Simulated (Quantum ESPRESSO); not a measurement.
Quantum ESPRESSO run on ZnGa2O4 (Fd-3m, 14 atoms in the cell): self-consistent single point.

Computed with LDA (PZ), PSlibrary PAW (LDA) pseudopotentials (plane waves; Quantum ESPRESSO).

```yaml
crystal:
  lattice:
    - [0.00000, 4.25461, 4.25461]
    - [4.25461, 0.00000, 4.25461]
    - [4.25461, 4.25461, 0.00000]
  atoms:
    - { symbol: Zn, position: [0.50000, 0.50000, 0.50000] }
    - { symbol: Zn, position: [0.75000, 0.75000, 0.75000] }
    - { symbol: Ga, position: [0.12500, 0.12500, 0.62500] }
    - { symbol: Ga, position: [0.12500, 0.62500, 0.12500] }
    - { symbol: Ga, position: [0.12500, 0.12500, 0.12500] }
    - { symbol: Ga, position: [0.62500, 0.12500, 0.12500] }
    - { symbol: O, position: [0.88651, 0.34047, 0.88651] }
    - { symbol: O, position: [0.36349, 0.36349, 0.36349] }
    - { symbol: O, position: [0.34047, 0.88651, 0.88651] }
    - { symbol: O, position: [0.36349, 0.36349, 0.90953] }
    - { symbol: O, position: [0.88651, 0.88651, 0.34047] }
    - { symbol: O, position: [0.90953, 0.36349, 0.36349] }
    - { symbol: O, position: [0.88651, 0.88651, 0.88651] }
    - { symbol: O, position: [0.36349, 0.90953, 0.36349] }
```

Reference input (self-consistent single point, DFT, LDA (PW92), plane waves, PseudoDojo standard norm-conserving (LDA) pseudopotentials): ecutwfc = 85 Ry; occupations = smearing; smearing = gaussian; degauss = 0.00147 Ry; potentials = {Zn: Zn.upf, Ga: Ga.upf, O: O.upf}; K_POINTS = automatic 6 6 6 0 0 0; conv_thr = 1e-10 Ry; mixing_beta = 0.3. This run's input differs from it in these lines:

```diff
@@ -12,3 +12,4 @@
    ntyp = 3
-   ecutwfc = 85
+   ecutwfc = 70
+   ecutrho = 490
    occupations = 'smearing'
@@ -22,5 +23,5 @@
 ATOMIC_SPECIES
-Zn    65.3800  Zn.upf
-Ga    69.7230  Ga.upf
-O     15.9990  O.upf
+Zn    65.3800  Zn.pz-dn-kjpaw_psl.1.0.0.UPF
+Ga    69.7230  Ga.pz-dn-kjpaw_psl.1.0.0.UPF
+O     15.9990  O.pz-n-kjpaw_psl.1.0.0.UPF
 CELL_PARAMETERS angstrom
```

Output (repeated stretches shortened):

```
     Self-consistent Calculation

     iteration #  1     ecut=    70.00 Ry     beta= 0.30

     total energy              =   -1891.69852553 Ry
     estimated scf accuracy    <       3.01089764 Ry

     iteration #  2     ecut=    70.00 Ry     beta= 0.30

     total energy              =   -1892.24565509 Ry
     estimated scf accuracy    <       0.15823021 Ry

     iteration #  3     ecut=    70.00 Ry     beta= 0.30
     c_bands:  1 eigenvalues not converged
     c_bands:  1 eigenvalues not converged

     total energy              =   -1892.80113182 Ry
     estimated scf accuracy    <       0.25675913 Ry

   [... 29 blocks of this kind left out ...]

     iteration # 33     ecut=    70.00 Ry     beta= 0.30

     total energy              =   -1892.78646968 Ry
     estimated scf accuracy    <          7.5E-10 Ry

     iteration # 34     ecut=    70.00 Ry     beta= 0.30
     End of self-consistent calculation

     the Fermi energy is     8.8504 ev

!    total energy              =   -1892.78646968 Ry
     estimated scf accuracy    <          5.8E-11 Ry
     smearing contrib. (-TS)   =      -0.00000000 Ry
     internal energy E=F+TS    =   -1892.78646968 Ry

     convergence has been achieved in  34 iterations

     Forces acting on atoms (cartesian axes, Ry/au):

     atom    1 type  1   force =     0.00000000    0.00000000    0.00000000
     atom    2 type  1   force =     0.00000000    0.00000000    0.00000000
     atom    3 type  2   force =     0.00000000    0.00000000    0.00000000
     atom    4 type  2   force =    -0.00000000    0.00000000    0.00000000
     atom    5 type  2   force =     0.00000000    0.00000000   -0.00000000
   [... lines left out ...]

     Total force =     0.027571     Total SCF correction =     0.000011

          total   stress  (Ry/bohr**3)                   (kbar)     P=     -159.03
  -0.00108104   0.00000000   0.00000000         -159.03        0.00        0.00
   0.00000000  -0.00108104  -0.00000000            0.00     -159.03       -0.00
  -0.00000000  -0.00000000  -0.00108104           -0.00       -0.00     -159.03

   JOB DONE.
```

The run converged in 34 iterations. Against the reference run the pressure goes from -16.54 to -15.90 GPa, the largest force goes from 0.304 to 0.251 eV/Å and the gap on the mesh goes from 2.138 to 2.081 eV. The full log also holds: “c_bands:  1 eigenvalues not converged”. The full log also holds: “c_bands:  5 eigenvalues not converged”.

The starting cell comes from a database of computed structures (which also holds hypothetical and non-ambient phases and stackings), without a prior relaxation at this level. Its lattice was rescaled by a random factor within 2.5 % of one. With a pressure of about -16 GPa the cell is away from its equilibrium volume at this level.

Cost on one core of a shared machine: roughly 20 min.
